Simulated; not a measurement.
Take CoSi (space group P2_13, No. 198; a = 4.4307 Å; non-magnetic) as the base. Axes: x, y, z lie along the cube axes.

The values are results of PBE, no spin-orbit coupling, not measurements.

Strains are applied to the cell and any free atomic positions relax; under biaxial strain the out-of-plane vector relaxes too; under stress the whole cell relaxes.

One change was made to it. Results:

| quantity | base | after |
|---|---|---|
| volume per atom | 10.87 Å³ | 10.93 Å³ |
| energy relative to the base (free energy F) | 0 meV/atom | +1.2 meV/atom |
| band gap | zero | zero |

Problem. Which of these changes matches the shifts?
A) uniaxial stress, 3 GPa tension along z
B) strain tensor (xx, yy, zz, yz, xz, xy) = (+0.34, +0.21, +0.57, +0.40, −0.21, +1.21) %
C) biaxial strain +1.30 %, plane normal [001], relaxed out of plane
D) uniaxial strain ε_zz = −4.59 %

Solution. A, uniaxial stress, 3 GPa tension along z. For comparison, the energy relative to the base in the other runs: biaxial strain +1.30 %, plane normal [001], relaxed out of plane gives +4.4 meV/atom; uniaxial strain ε_zz = −4.59 % gives +31 meV/atom; strain tensor (xx, yy, zz, yz, xz, xy) = (+0.34, +0.21, +0.57, +0.40, −0.21, +1.21) % gives +3.6 meV/atom.

Beyond what the load breaks, stability against distortions was not tested. Seeded moments were not kept for the base. The final runs are not spin-polarised. A zero or small gap of CoSi can be the functional's error rather than a property of the material.
